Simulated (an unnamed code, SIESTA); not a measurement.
**One structure in several programs: InCuS₂ (I-42d, 8 atoms in the cell)**

Self-consistent single point.

```
InCuS2
1.0
   -2.81182     2.81182     5.66711
    2.81182    -2.81182     5.66711
    2.81182     2.81182    -5.66711
In Cu S
2 2 4
Direct
  0.50000   0.50000   0.00000
  0.25000   0.75000   0.50000
  0.75000   0.25000   0.50000
  0.00000   0.00000   0.00000
  0.87500   0.90380   0.52880
  0.09620   0.62500   0.97120
  0.37500   0.34620   0.47120
  0.65380   0.12500   0.02880
```

Shared settings, as the unnamed code writes them: kpoints.mp_grid.grid = 7 7 7; scf.occupations.method = gaussian; scf.occupations.width = 0.136 eV. Potentials and cutoffs stand in the table.

```json
[
 {"code": "unnamed code", "model": "PBE, default PAW files", "pressure (GPa)": "-1.59", "largest force (eV/Å)": "0.007", "cutoff": "420 eV"},
 {"code": "SIESTA", "model": "GGA PBE, numerical atomic orbitals DZP, PseudoDojo PBE standard norm-conserving potentials (rewritten from UPF to PSML)", "pressure (GPa)": "-1.84", "largest force (eV/Å)": "0.053", "cutoff": "grid 400 Ry"}
]
```

No clean gap comes from the unnamed code and SIESTA: levels at the Fermi energy touch, overlap or are partly filled at this smearing. Real CuInS₂ is a semiconductor, whose gap PBE all but closes.

On the unnamed code's run: spin polarisation is off.

SIESTA uses small atom-centred bases, whose incompleteness enters pressures, forces and empty levels differently from a plane-wave cutoff. The unnamed code's pressure is given at a fixed set of plane waves, as the other plane-wave codes print theirs; with its correction for the finite basis it is -1.54 GPa.

On the base mesh (4 4 4) the same programs gave: the unnamed code pressure -1.55 GPa; SIESTA pressure -1.82 GPa.

The starting cell comes from a database of computed structures (which also holds hypothetical and non-ambient phases and stackings), without a prior relaxation at this level. Its lattice was rescaled by a random factor within 2.5 % of one.

Left out of this page: CP2K (on another mesh).

Keys are those of the unnamed code.
